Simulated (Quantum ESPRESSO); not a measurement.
Input and output of a self-consistent single point for Ti3Sn (P1, 4 atoms in the cell) (Quantum ESPRESSO).

Level of theory: PBEsol, GBRV 1.5 ultrasoft (PBESOL) pseudopotentials (plane waves; Quantum ESPRESSO 7.5).

The change in words: lattice scaled by 0.98. Reference geometry:
```xyz
4
Lattice="4.1569 0.0000 0.0000 0.0000 4.1569 0.0000 0.0000 0.0000 4.1569" Properties=species:S:1:pos:R:3 pbc="T T T"
Ti     2.0511     2.0538     0.0110
Ti     0.0073     2.0717     2.0258
Ti     2.1370     0.0605     2.1238
Sn    -0.0385    -0.0290    -0.0036
```

Reference input (self-consistent single point, DFT, PBEsol, plane waves, GBRV 1.5 ultrasoft (PBESOL) pseudopotentials): ecutwfc = 50 Ry; ecutrho = 400 Ry; occupations = smearing; smearing = fermi-dirac; degauss = 0.0099958 Ry; potentials = {Ti: ti_pbesol_v1.4.uspp.F.UPF, Sn: sn_pbesol_v1.4.uspp.F.UPF}; K_POINTS = automatic 5 5 5 0 0 0; conv_thr = 1e-09 Ry; mixing_beta = 0.3. This run's input differs from it in these lines:

```diff
@@ -34,5 +34,5 @@
 CELL_PARAMETERS angstrom
-   4.1569300000     0.0000000000     0.0000000000
-   0.0000000000     4.1569300000     0.0000000000
-   0.0000000000     0.0000000000     4.1569300000
+   4.0737910000     0.0000000000     0.0000000000
+   0.0000000000     4.0737910000     0.0000000000
+   0.0000000000     0.0000000000     4.0737910000
```

Output, abridged:

```
     Self-consistent Calculation

     iteration #  1     ecut=    50.00 Ry     beta= 0.30

---- Real-time Memory Report at c_bands before calling an iterative solver
           235 MiB given to the printing process from OS
           115 MiB allocation reported by mallinfo(arena+hblkhd)
------------------

     negative rho (up, down):  3.524E-03 0.000E+00

     total energy              =    -516.40040102 Ry
     estimated scf accuracy    <       2.97550189 Ry

     iteration #  2     ecut=    50.00 Ry     beta= 0.30

---- Real-time Memory Report at c_bands before calling an iterative solver
   [... lines left out ...]
           330 MiB given to the printing process from OS
           138 MiB allocation reported by mallinfo(arena+hblkhd)
------------------

     negative rho (up, down):  1.759E-03 0.000E+00

     total energy              =    -516.44806320 Ry
     estimated scf accuracy    <          2.8E-09 Ry

     iteration # 18     ecut=    50.00 Ry     beta= 0.30

---- Real-time Memory Report at c_bands before calling an iterative solver
           330 MiB given to the printing process from OS
           138 MiB allocation reported by mallinfo(arena+hblkhd)
------------------

     negative rho (up, down):  1.759E-03 0.000E+00
     End of self-consistent calculation

     the Fermi energy is    14.9731 ev

!    total energy              =    -516.44806320 Ry
     estimated scf accuracy    <          2.7E-10 Ry
     smearing contrib. (-TS)   =      -0.02555814 Ry
     internal energy E=F+TS    =    -516.42250506 Ry

     convergence has been achieved in  18 iterations

     negative rho (up, down):  1.759E-03 0.000E+00

     Forces acting on atoms (cartesian axes, Ry/au):

     atom    1 type  1   force =     0.00870469    0.00735857   -0.00280074
     atom    2 type  1   force =    -0.00062441   -0.00053325    0.02280270
     atom    3 type  1   force =    -0.02946870   -0.01538357   -0.02099759
     atom    4 type  2   force =     0.02138842    0.00855825    0.00099563

     Total force =     0.052307     Total SCF correction =     0.000003

     negative rho (up, down):  1.759E-03 0.000E+00
          total   stress  (Ry/bohr**3)                   (kbar)     P=       36.01
   0.00024262  -0.00000395   0.00002685           35.69       -0.58        3.95
  -0.00000395   0.00022842  -0.00000860           -0.58       33.60       -1.26
   0.00002685  -0.00000860   0.00026328            3.95       -1.26       38.73

   JOB DONE.
```

The run converged in 18 iterations. Against the reference run the free energy rises by 4.1 meV/atom, the pressure goes from -3.81 to 3.60 GPa and the largest force goes from 0.855 to 1.011 eV/Å. The small energy change is not resolved, even in sign: the two pressures, nearly equal and opposite, imply almost none, and at a fixed cutoff the plane-wave basis and the FFT grid change with the cell.

The starting cell comes from a database of computed structures (which also holds hypothetical and non-ambient phases and stackings), without a prior relaxation at this level. Its atoms were displaced at random from the sites of space group no. 221 (the cubic Cu3Au type, whereas Ti3Sn is known as a hexagonal Ni3Sn-type phase). For this run, on top of that: lattice scaled by 0.98. Spin polarisation is off. With a pressure of about 4 GPa the cell is away from its equilibrium volume at this level. Forces in this geometry exceed 1 eV/Å.

Cost on one core of a shared machine: roughly 3 min.
